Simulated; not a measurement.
**LiH with two functionals**

Start from LiH in the rock salt structure (space group Fm-3m, No. 225; a = 4.0071 Å).

(Cell as relaxed with PBE.)

Levels (PAW): PBE (420 eV, spin-orbit coupling left out); r2SCAN (500 eV, scalar-relativistic without spin-orbit coupling).

Each level relaxes its own structure.

```tsv
quantity	PBE	r2SCAN
volume per atom	8.04 Å³	___
lattice parameter a	4.007 Å	___
band gap	2.98 eV	___
gap character	direct at X	___
electron mass	0.12 mₑ along k, 1.0 mₑ across	___
```

Question: Given the PBE results, estimate those of r2SCAN.

Answer: 
- volume per atom, r2SCAN: 8.03 Å³
- lattice parameter a, r2SCAN: 4.005 Å
- band gap, r2SCAN: 3.63 eV
- gap character, r2SCAN: direct at X
- electron mass, r2SCAN: 0.13 mₑ along k, 0.98 mₑ across

PBE's band gap lies 0.65 eV below r2SCAN's; the two agree on the gap character. Neither level is exact; r2SCAN is the comparison here, not a measurement.

Effective masses come from finite differences of ±0.01 Å⁻¹. Along k means along the line from Γ to the band edge. No phonon test of stability was made.
